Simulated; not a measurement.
Base system: Zr in the hcp (Mg type) structure (space group P6_3/mmc, No. 194; a = 3.231 Å, c = 5.179 Å; relaxed with 0.1 eV smearing). Axes: x lies along a and z along c of the hexagonal cell.

(Cell as relaxed with PBE.)

Levels (PAW, earlier PAW set): PBE (420 eV, without spin-orbit coupling); r2SCAN (500 eV, spin-orbit coupling left out).

Each level relaxes its own structure.

```csv
base,PBE,r2SCAN
volume per atom,23.41 Å³,23.51 Å³
lattice parameter a,3.231 Å,3.244 Å
band gap,zero,zero
```

One thing is altered: a pure shear with ε_yz = ε_zy = -0.0096, atoms relaxed at fixed cell.

```json
[
 {"quantity": "stress (xx, yy, zz, yz, xz, xy; compression positive)", "PBE": "(0.0, 0.0, 0.0, 0.5, 0.0, 0.0) GPa", "r2SCAN": "(0.0, 0.0, 0.0, 0.6, 0.0, 0.0) GPa"},
 {"quantity": "band gap", "PBE": "zero", "r2SCAN": "zero"},
 {"quantity": "energy relative to the base (free energy F)", "PBE": "+0.7 meV/atom", "r2SCAN": "+0.8 meV/atom"},
 {"quantity": "shortest interatomic distance", "PBE": "3.162 Å", "r2SCAN": "3.159 Å"}
]
```

PBE's shortest interatomic distance lies 0.0039 Å above r2SCAN's (0.1 %); the two agree on the band gap. Neither level is exact; r2SCAN is the comparison here, not a measurement.

The cells carry an imposed strain or load. No phonon test of stability was made. The final runs are not spin-polarised.
